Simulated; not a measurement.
# Response to strain in SrTe

The reference is SrTe in the rock salt structure (space group Fm-3m, No. 225; a = 6.719 Å).

Strains are applied to the cell and any free atomic positions relax.

Calculations: PBE, no spin-orbit coupling.

```
isotropic strain (%)  pressure (GPa)
--------------------  --------------
-3                               3.6
-2.5                             2.9
-2                                 ?
-1.5                             1.6
0                                0.0
0.5                             -0.5
1                               -0.9
2.5                             -2.1
3                               -2.4
```

Question: Fit P = P₀ − Bδ + Cδ² with δ = (1 + ε)³ − 1 to the rows shown and predict the withheld row.

Answer: Least squares on the printed values gives P₀ = 0.0 GPa, B = 33.6 GPa, C = 84.6 GPa (largest residual 0.0 GPa); this predicts 2.3 GPa, and the run gives 2.2 GPa, in agreement.

Whether these cells are dynamically stable was not tested.
